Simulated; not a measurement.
N on the 1x1 (10-10) surface of wurtzite ZnO (cut with top plane O + Zn), one in a 1x1 cell, started at the site 'top O'

Host crystal: wurtzite ZnO, with a band gap (PBE, scalar-relativistic without spin-orbit coupling).

All values below come from PBE (plane waves to 420 eV, PAW).

Slab: 17 atoms, 9.4 Å thick at the start under the adsorbate (thin: gaps and levels are the slab's own); k 6x4x1, smearing 0.01 eV, dipole-corrected; 8 atoms held, the rest relaxed; start symmetry kept, larger cells not searched; spin-polarised, ending with about 1.1 μB a cell, a value that depends on the mesh; orders that need a larger cell were not tried, no spin-orbit, no U, no dispersion correction. The slab shows no gap over 0.04 eV on its mesh. At the end it is bonded to O + Zn. In PBE this state lies 0.07 eV over the lowest of the starts that converged ('over O at depth 0.9 Å', where the adsorbate paired with a surface O atom).

```
Property                                                                                                                                                 Value
---------------------------------------------------------------------------------------------  ---------------------------------------------------------------
energy of the end state, in which the adsorbate paired with a surface O atom, against ½ N2(g)                                                       365 kJ/mol
work function of the top face                                                                                                                          5.75 eV
change of the step from the bottom to the top vacuum level, against the clean slab                                                                     1.30 eV
energy released by relaxation                                                                                                                          1.60 eV
height of the binding atom over the mean of the host atoms within 0.3 Å of the top one                                                              1.917 bohr
largest move of a host atom                                                                                                                             0.60 Å
note                                                                                           in the relaxation the adsorbate left its starting site by 0.5 Å
cost                                                                                                                            around 20 core-minutes (rough)
```

A negative adsorption energy means that the adsorbate is more stable on the surface than in its reference.
